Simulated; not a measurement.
Consider these faces of orthorhombic Mo2C (a = 4.74, b = 6.06, c = 5.22 Å), relaxed from ideal cuts in 1x1 cells: (001), (010), (101), (111). The slabs are stoichiometric with the same termination on both sides: C and Mo for (010), Mo for the others.

All values below come from PBE (plane waves to 420 eV, PAW).

### Question
Put the candidates in order of surface energy, lowest first, for PBE.

### Answer
(111) (2.62 J/m²), (101) (2.75 J/m²), (010) (2.99 J/m²), (001) (3.21 J/m²)
